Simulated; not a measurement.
Ge_Sn in beta tin (start: the Sn site; 32-site cell, 5×5×3 Γ-centred sampling), host crystal and elements as references (Δμ(Sn) = 0.00 eV, Δμ(Ge) = 0.00 eV; Ge taken from its element, since no compound that bounds it was computed at this level; only phases computed here count, gases as isolated molecules at 0 K). These are PBE, PAW (plane waves to 420 eV) values and carry that method's errors. In charge state 0 (not spin-polarised) the formation energy is 0.33 eV. The crystal has 3.52 × 10^22 Sn sites per cm³.

**Question.** Tin melts far below 1300 K, so a concentration in the solid at that temperature is only formal. What does the dilute-limit formula give at 1300 K, leaving out vibrational entropy and degeneracy?

**Answer.** kT = 0.1120 eV; c = N exp(−E_f / kT) = 3.52 × 10^22 × exp(−2.9) ≈ 2 × 10^21 cm^-3, a formal value that no real beta tin can show, since the crystal has melted by then. An error of 0.2 eV in E_f moves this by a factor of 6.
